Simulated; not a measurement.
A structure of (Al,Ga)N alloy cell Al14Ga13N27 (zinc blende start) off equilibrium:

```
CELL_PARAMETERS angstrom
      0.00002     6.70723     6.70739
      6.70738     0.00002     6.70738
      6.70739     6.70723     0.00002
ATOMIC_POSITIONS crystal
  Ga 0.99910 0.00177 0.99914
  Ga 0.00024 0.99980 0.33398
  Al 0.99902 0.99912 0.66747
  Al 0.99905 0.33439 0.99911
  Ga 0.00135 0.33256 0.33311
  Al 0.99920 0.33414 0.66747
  Al 0.99934 0.66706 0.99804
  Ga 0.00101 0.66558 0.33465
  Al 0.99930 0.66657 0.66784
  Al 0.33432 0.00008 0.00055
  Al 0.33368 0.00010 0.33229
  Ga 0.33292 0.00144 0.66594
  Ga 0.33300 0.33091 0.00314
  Al 0.33398 0.33342 0.33359
  Ga 0.33176 0.33319 0.66519
  Ga 0.33451 0.66570 0.00096
  Al 0.33373 0.66600 0.33364
  Ga 0.33057 0.66956 0.66552
  Al 0.66609 0.00039 0.99913
  Ga 0.66583 0.00165 0.33281
  Al 0.66767 0.99905 0.66761
  Al 0.66748 0.33386 0.99948
  Al 0.66557 0.33365 0.33210
  Ga 0.66981 0.33089 0.66783
  Ga 0.66752 0.66645 0.99906
  Ga 0.66555 0.66784 0.33218
  Al 0.66854 0.66521 0.66822
  N  0.08764 0.08778 0.07900
  N  0.08721 0.07917 0.42087
  N  0.07883 0.08757 0.74606
  N  0.07915 0.42087 0.07901
  N  0.08749 0.41278 0.42089
  N  0.07685 0.41891 0.75213
  N  0.08143 0.74781 0.08111
  N  0.08749 0.74554 0.42123
  N  0.07695 0.75208 0.75191
  N  0.41881 0.07709 0.08534
  N  0.41280 0.08726 0.41249
  N  0.42089 0.07925 0.75415
  N  0.42088 0.41267 0.08731
  N  0.41875 0.41873 0.41033
  N  0.41671 0.41661 0.74999
  N  0.41249 0.75401 0.08742
  N  0.41264 0.75401 0.41269
  N  0.42289 0.74790 0.74790
  N  0.74576 0.08772 0.07881
  N  0.74558 0.08756 0.42102
  N  0.75208 0.07703 0.75212
  N  0.75227 0.41003 0.08538
  N  0.74787 0.41454 0.41466
  N  0.75226 0.41863 0.75229
  N  0.75375 0.75418 0.07936
  N  0.74803 0.74779 0.42277
  N  0.75236 0.75211 0.74370
```

Calculation: PBE (plane waves to 420 eV, PAW). No spin–orbit coupling. Its k-point mesh 2×2×2 shifted by 0.5, 0.5, 0.5, Fermi–Dirac width 0.01 eV.

Q: What forces act on the atoms (eV/Å, in the order given), and what is the pressure?

A: 
```csv
atom,Fx,Fy,Fz
Ga1,-0.084,-0.045,-0.014
Ga2,0.032,0.070,0.057
Al3,0.008,0.014,0.013
Al4,-0.020,0.024,-0.010
Ga5,0.041,-0.030,-0.049
Al6,0.002,-0.001,0.000
Al7,0.077,0.015,0.024
Ga8,-0.024,-0.018,-0.050
Al9,-0.028,-0.038,-0.006
Al10,0.012,0.002,-0.026
Al11,0.014,-0.001,-0.061
Ga12,-0.071,0.024,-0.042
Ga13,-0.076,-0.139,0.138
Al14,-0.051,-0.015,0.004
Ga15,0.102,0.153,0.107
Ga16,-0.019,-0.086,-0.020
Al17,0.036,-0.040,0.024
Ga18,-0.090,0.177,-0.025
Al19,-0.037,0.047,0.011
Ga20,0.009,-0.023,-0.081
Al21,-0.003,-0.039,-0.002
Al22,-0.006,0.031,-0.059
Al23,0.010,0.070,-0.007
Ga24,0.064,-0.201,-0.063
Ga25,0.030,0.012,0.005
Ga26,0.005,0.094,-0.012
Al27,-0.018,-0.112,0.040
N28,0.003,0.016,0.047
N29,-0.001,0.171,0.041
N30,-0.036,-0.140,0.049
N31,0.015,-0.078,-0.015
N32,-0.058,0.158,-0.032
N33,0.047,-0.079,-0.052
N34,0.006,-0.053,-0.043
N35,0.016,0.106,0.045
N36,0.079,-0.103,-0.072
N37,-0.048,0.121,-0.072
N38,0.033,-0.181,-0.006
N39,-0.014,0.089,-0.020
N40,-0.003,0.169,-0.032
N41,-0.055,-0.100,0.050
N42,0.013,0.004,-0.017
N43,0.106,0.078,0.049
N44,-0.003,-0.196,0.006
N45,-0.011,0.041,0.063
N46,0.022,-0.098,-0.027
N47,0.050,0.019,0.022
N48,-0.071,0.105,-0.072
N49,-0.002,-0.016,-0.010
N50,-0.064,-0.032,-0.009
N51,0.064,0.087,0.064
N52,-0.042,-0.041,0.123
N53,0.074,0.032,0.004
N54,-0.036,-0.025,0.024
```

Pressure: 0.08 GPa.
